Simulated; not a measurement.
# BeTe: element substitutions

The reference is BeTe in the zinc blende structure (space group F-43m, No. 216; a = 5.604 Å).

Each row replaces one element on all its sites; cell and atoms are relaxed.

Levels (PAW): PBEsol (420 eV, without spin-orbit coupling); r2SCAN (500 eV, without spin-orbit coupling).

Band gaps by level, all at the geometries relaxed with PBEsol:

| case | PBEsol | r2SCAN |
|---|---|---|
| base | 1.84 eV | 2.31 eV |
| Te → Co | zero | zero |
| Te → S | 2.91 eV | ___ |

Some entries are withheld; estimate them.


- Te → S, r2SCAN: 3.55 eV

Other magnetic orders, which the real material may have, were not ruled out. Single points use the geometry relaxed with PBEsol. Spin-orbit coupling, missing from the scalar runs, can matter with Te. No phonon test of stability was made. As relaxed here, BeCo is a hypothetical phase, not in the database extracts checked.
